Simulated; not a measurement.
Structure of liquid or glassy (it is in mid-quench) Si30C12N24 (periodic cell): The frame is taken from the quench, at a set temperature of 2392 K (mean kinetic temperature of the ramp that ends there 2658 K), run with the CHGNet potential and a short-range wall. N atoms were pushed apart under 1.9 Å during the dynamics, to hinder bonds among them. The volume is set by the preparation, not predicted. It is a model cell: composition and starting density were chosen by hand, and all elements were melted together. Levels lie close to the Fermi energy in this frame, and no moments were tried. The stretch lasted under a few ps.

```
C2N4Si5
1.0
    9.19452     0.00000     0.00000
    0.00000     9.19452     0.00000
    0.00000     0.00000     9.19452
Si C N
30 12 24
Cartesian
  5.17632   3.77591   8.43396
  5.49724   4.87700   4.71442
  1.35000   3.14221   8.76612
  3.49138   4.13598   1.90987
  0.72776   9.13654   3.51341
  6.65579   4.41918   2.02405
  0.41009   5.36089   6.73735
  7.84066   3.42545   8.89334
  3.62445   0.88572   0.61366
  8.90653   0.43388   8.35176
  3.35912   6.47946   7.11466
  1.89569   5.62723   0.23605
  7.87457   7.79919   5.98631
  4.71182   8.68576   7.92492
  4.57546   7.97898   5.15321
  7.75412   4.54407   4.76564
  0.23471   2.64434   4.19663
  3.86225   1.49273   3.30333
  5.57166   2.48144   6.44275
  6.81055   0.14035   1.28153
  7.86789   6.64991   0.33192
  1.97432   4.00982   4.07996
  8.71073   2.53850   2.11672
  2.47386   1.74832   7.51300
  7.36951   1.18265   3.25562
  6.04336   5.80222   7.38853
  4.76099   6.99871   0.72076
  0.38415   5.96212   3.72207
  1.59804   8.59544   6.64517
  3.55426   5.87033   3.22467
  6.69969   1.76706   5.03888
  0.20521   4.47630   4.89196
  8.77935   4.42168   1.81858
  0.20054   5.79169   1.50210
  5.71442   1.76078   3.74469
  1.02527   0.48559   1.03674
  5.14315   8.86554   0.48750
  0.31112   8.59673   1.49958
  6.73941   0.32157   5.70515
  5.42528   9.13556   6.35822
  1.29294   1.16364   4.56078
  8.36577   8.24910   0.64642
  4.74332   6.61277   4.08242
  7.50721   1.58875   0.63450
  7.82289   2.59457   5.14172
  5.03259   3.98744   1.01049
  7.53051   6.49113   7.26125
  6.28892   6.16156   1.17207
  2.60236   3.99048   0.53753
  3.42958   6.31962   1.50090
  9.16959   3.85577   7.72252
  2.76494   3.02104   3.03768
  0.68462   1.62030   0.16760
  8.80821   7.22788   4.64196
  2.37143   0.53862   1.88049
  6.80991   4.72933   6.01575
  1.81343   5.96987   7.69933
  2.98183   7.91039   5.95104
  9.10176   8.57859   6.95551
  1.55391   0.91051   5.83401
  6.70354   5.12095   3.55694
  4.69655   6.81763   8.03177
  3.83013   2.56172   6.68297
  3.09820   0.30776   8.16545
  2.00764   5.81902   4.18605
  6.27758   2.55168   7.97489
```

The numbers are results of PBE, scalar-relativistic without spin-orbit coupling (plane waves to 420 eV, PAW), not measurements. Sampling: the zone centre alone; Fermi-Dirac width 0.1 eV; no spin polarisation. One k-point is coarse where levels lie close to the Fermi energy, as here: forces can move by some tenths of an eV/Å on a denser mesh.

### Question
What static pressure (without the ions' kinetic part) does the frame have on this sampling and cutoff?

### Answer
4.33 GPa

### Question
What forces act on the atoms?

### Answer

| atom | Fx | Fy | Fz |
|---|---|---|---|
| Si1 | -0.25 | 1.42 | 1.73 |
| Si2 | -3.83 | 0.97 | 1.13 |
| Si3 | 0.53 | -0.16 | -0.58 |
| Si4 | 3.91 | -1.81 | 0.57 |
| Si5 | -2.61 | -3.74 | -4.31 |
| Si6 | -0.54 | 2.26 | -4.03 |
| Si7 | -1.55 | -1.53 | -0.05 |
| Si8 | -2.65 | -0.62 | -1.02 |
| Si9 | 0.26 | -0.29 | 2.73 |
| Si10 | -3.45 | -0.78 | 1.36 |
| Si11 | -1.26 | -1.83 | -5.16 |
| Si12 | 0.24 | 0.64 | 3.65 |
| Si13 | 0.04 | 1.20 | -0.30 |
| Si14 | 0.37 | 1.09 | -0.74 |
| Si15 | -1.23 | 0.83 | -1.00 |
| Si16 | -1.01 | -3.69 | -1.50 |
| Si17 | -1.78 | -1.35 | 1.80 |
| Si18 | 0.22 | 0.30 | 0.23 |
| Si19 | -1.92 | -1.28 | -0.89 |
| Si20 | 0.13 | -0.48 | -1.24 |
| Si21 | -1.34 | -3.92 | 0.91 |
| Si22 | -0.07 | 1.79 | 2.63 |
| Si23 | 0.11 | 1.78 | -2.59 |
| Si24 | 3.27 | 2.55 | -4.83 |
| Si25 | -1.21 | -2.14 | -0.66 |
| Si26 | -1.32 | -4.45 | -0.95 |
| Si27 | 3.18 | -0.44 | 0.65 |
| Si28 | -0.99 | 2.13 | -0.60 |
| Si29 | 0.62 | -0.01 | -0.89 |
| Si30 | -1.81 | 1.71 | 0.50 |
| C31 | -1.52 | -1.37 | 2.78 |
| C32 | 4.16 | 0.90 | 1.19 |
| C33 | -1.11 | -1.12 | -1.03 |
| C34 | -1.55 | -2.54 | -0.30 |
| C35 | -0.88 | 0.72 | -0.07 |
| C36 | 3.86 | 2.25 | 3.50 |
| C37 | 0.25 | -0.08 | 1.37 |
| C38 | -0.63 | 0.87 | -0.22 |
| C39 | -0.04 | -1.73 | 1.19 |
| C40 | 1.72 | -0.36 | -2.50 |
| C41 | 1.37 | 2.45 | 3.25 |
| C42 | 0.23 | 5.10 | 0.02 |
| N43 | 1.60 | 1.94 | 1.95 |
| N44 | 1.52 | 2.39 | -0.04 |
| N45 | 1.42 | 0.94 | -1.92 |
| N46 | 0.83 | -1.24 | 1.78 |
| N47 | 2.08 | 4.14 | 1.77 |
| N48 | 1.44 | 1.45 | -1.63 |
| N49 | -5.35 | 1.12 | -4.45 |
| N50 | -2.22 | 0.99 | -1.98 |
| N51 | 1.64 | -0.31 | 2.39 |
| N52 | 2.54 | -2.27 | -1.07 |
| N53 | 0.82 | -3.58 | 0.75 |
| N54 | 0.59 | 0.27 | -1.02 |
| N55 | -0.94 | -0.31 | -2.70 |
| N56 | -6.00 | 0.69 | 2.42 |
| N57 | 0.41 | 0.13 | 1.26 |
| N58 | 0.08 | -2.61 | 1.84 |
| N59 | 1.60 | 0.62 | 1.43 |
| N60 | 1.49 | 0.84 | 2.22 |
| N61 | 1.58 | -1.36 | -0.54 |
| N62 | -0.16 | 2.71 | 3.65 |
| N63 | 1.01 | 0.68 | 0.68 |
| N64 | -1.17 | -2.35 | 0.07 |
| N65 | 4.23 | -0.57 | -2.35 |
| N66 | 1.03 | 0.43 | -0.23 |
(forces in eV/Å)
